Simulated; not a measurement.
# ZnSe under a change: uniaxial strain ε_yy = +2.26 %

The parent structure is ZnSe in the zinc blende structure (space group F-43m, No. 216; a = 5.6337 Å). Axes: x, y, z lie along the cube axes.

One thing is altered: uniaxial strain ε_yy = +2.26 %, all other strain components held at zero, atoms relaxed at fixed cell.

Calculations: plane-wave PAW DFT at the PBEsol level (unnamed code 420 eV), no SOC, earlier PAW set. Settings: 10×10×10 k-points, 0.05 eV Fermi–Dirac smearing.

```json
[
 {"quantity": "volume per atom", "base": "22.35 Å³", "changed": "22.86 Å³", "shift": "+0.51 Å³"},
 {"quantity": "space group", "base": "F-43m (No. 216)", "changed": "I-4m2 (No. 119)", "shift": "–"},
 {"quantity": "shortest interatomic distance", "base": "4.610 bohr", "changed": "4.645 bohr", "shift": "+0.035 bohr"},
 {"quantity": "energy relative to the base (free energy F)", "base": "0 meV/atom", "changed": "+3.1 meV/atom", "shift": "+3.1 meV/atom"},
 {"quantity": "pressure (mean of the normal stresses, compression positive)", "base": "0.0 kbar", "changed": "-14.0 kbar", "shift": "-13.93 kbar"},
 {"quantity": "band gap", "base": "1.23 eV", "changed": "1.12 eV", "shift": "-0.118 eV"},
 {"quantity": "gap character", "base": "direct at Γ", "changed": "direct at Γ", "shift": "–"},
 {"quantity": "electron mass (principal values)", "base": "0.091 mₑ (at Γ)", "changed": "0.086, 0.086, 0.089 mₑ (at Γ)", "shift": "–"},
 {"quantity": "valence-band top at Γ (three highest levels, from the VBM)", "base": "0.00, 0.00, 0.00 eV", "changed": "0.00, 0.00, -0.09 eV", "shift": "–"},
 {"quantity": "valley order (the lowest conduction-band minima on the path, energy above the VBM, named in the base's zone)", "base": "Γ 1.23 eV; L along ⟨111⟩ 2.48 eV", "changed": "Γ 1.12 eV; L along [1-1-1] 2.40 eV", "shift": "–"},
 {"quantity": "stress (xx, yy, zz, yz, xz, xy; compression positive)", "base": "–", "changed": "(-1.11, -1.96, -1.11, 0.00, 0.00, 0.00) GPa", "shift": "–"}
]
```

Final structure:

```xyz
2
Lattice="0.0000 2.8805 2.8169 2.8169 0.0000 2.8169 2.8169 2.8805 0.0000" Properties=species:S:1:pos:R:3 pbc="T T T"
Se     4.2253     4.3208     4.2253
Zn     0.0000     0.0000     0.0000
```

Cost of the whole job for the changed cell (relaxation, final SCF and bands): very roughly 20 core-seconds.

Effective masses come from finite differences of ±0.01 Å⁻¹. Stability against distortions was not tested. Labels are those of the standard path for the cell's own space group.
